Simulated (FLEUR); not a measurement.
FLEUR run on La (P6_3/mmc, 2 atoms in the cell): self-consistent single point.

Level of theory: PBE, all-electron FLAPW (FLEUR), scalar-relativistic valence.

```xyz
2
Lattice="3.7707 0.0000 0.0000 -1.8854 3.2655 0.0000 0.0000 0.0000 6.1221" Properties=species:S:1:pos:R:3 pbc="T T T"
La     0.0000     2.1770     1.5305
La     1.8854     1.0885     4.5916
```

Reference input (self-consistent single point, DFT, PBE, all-electron FLAPW (FLEUR), scalar-relativistic valence): Kmax = 3.8 1/bohr; GmaxXC = 15.2 1/bohr; xcFunctional = pbe; jspins = 1; l_soc = F; mode = hist; fermiSmearingEnergy = 0.00367493 Htr; mesh (inpgen div1-3) = 7 7 4; inpgen gamma flag = true; Gmax = 15.2 1/bohr; numbands = 0; maxIterBroyd = 25. This run's input differs from it in these lines:

```diff
@@ -34,3 +34,3 @@
    <cell>
-      <bzIntegration valenceElectrons="22.0" mode="hist" fermiSmearingEnergy="0.00367493">
+      <bzIntegration valenceElectrons="22.0" mode="gauss" fermiSmearingEnergy="0.00367493">
          <kPointListSelection listName="default-1"/>
```

The program printed (abridged):

```
 Iteration:     1   Distance:       3.58422798 me/bohr^3
 Iteration:     2   Distance:       3.39384403 me/bohr^3
 Iteration:     3   Distance:       0.81142519 me/bohr^3
 Iteration:     4   Distance:       0.34559320 me/bohr^3
 Iteration:     5   Distance:       0.25308626 me/bohr^3
   [... 4 lines left out ...]
 Iteration:    10   Distance:       0.00054640 me/bohr^3
 Iteration:    11   Distance:       0.00005896 me/bohr^3
 Iteration:    12   Distance:       0.00005604 me/bohr^3
 Iteration:    13   Distance:       0.00000355 me/bohr^3
 Run finished successfully
 Stop message:
   Structural relaxation: Done

[file out, last iteration]
             iter=     14
[...]
          total density-effective poten   -2.8666320010E+04
          total charge density-energy d   -4.0829054809E+02
 Updated energy parameters for spin:           1
[...]
 fermi energy and band-weighting factors:
    0.436492    0.438524

[...]
FERMIE:
          first approx. to ef    (T=0)  :   0.376088 htr   (energy of the highest occ. eigenvalue)
          number of occ. states  (T=0)  :        262
          first approx. to seigv (T=0)  :  -3.949172 htr
          sum of weights of occ. states :  11.010204
          sum of semicore charge        :   0.000000 e
          fermi energy=   0.37570 har   work function= -10.22334 ev
          number of valence electrons=  22.00001
   [... lines left out ...]
          total moment                 =     0.00000
 Direct bandgap for spin            1 :    4.2432750082732618E-003  Htr
   [... lines left out ...]
 ---->    (input%tkb*entropy) TS=              0.0000000000 htr
 ---->    free energy=                    -16995.3219222292 htr
      extrapolation for T->0
 ---->    total electron energy=          -16995.3219222292 htr
 ***** TOTAL FORCES ON ATOMS *****
 TOTAL FORCE FOR ATOM TYPE=  1  X=  3.563   Y= -2.057   Z=  2.892
                       FX_TOT= 0.000000 FY_TOT= 0.000000 FZ_TOT= 0.000000
 Structural relaxation: Done
```

The run converged in 13 iterations. FLEUR gives forces in its relaxation mode, with a further iteration, so its stop message speaks of a relaxation. With mode "gauss" the program prints TS = 0 though the occupations are smeared: the total printed as free energy and as extrapolation for T->0 is the internal energy, and isn't to be compared with the free energy of a "hist" run.

The starting cell was generated: these elements placed on a structure prototype, without a prior relaxation; it need not be a known phase or ordering of this composition. Its lattice was rescaled by a random factor within 2.5 % of one. Values depend on the basis (sphere radii, cutoffs, local orbitals), which need not be converged. The log's line on a gap gives a spacing of levels on this mesh, which the program prints for metals too.
